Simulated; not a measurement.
Base system: CdSe in the zinc blende structure (space group F-43m, No. 216; a = 6.196 Å). Axes: x, y, z lie along the cube axes.

Now apply this change: biaxial strain +3.00 %, plane normal [001], relaxed out of plane (Cartesian); in-plane vectors clamped, the third vector and the atoms free.

Method: DFT with PBE, PAW potentials and a 420 eV plane-wave cutoff, no spin-orbit coupling.

**Question.** Give the band edges at the high-symmetry points of the new zone, measured from its valence-band maximum.

**Answer.** 
| point | valence edge (eV) | conduction edge (eV) |
|---|---|---|
| Γ | 0.00 | 0.33 |
| X | -1.58 | 3.22 |
| P | -2.05 | 4.78 |
| N | -0.63 | 2.15 |
| M | -1.92 | 3.04 |
| S | -1.70 | 3.27 |
| S₀ | -1.70 | 3.27 |
| R | -2.04 | 4.27 |
| G | -2.04 | 4.27 |

The gap is 0.33 eV, direct at Γ.

Stability against distortions was not tested. Labels are those of the standard path for the cell's own space group.
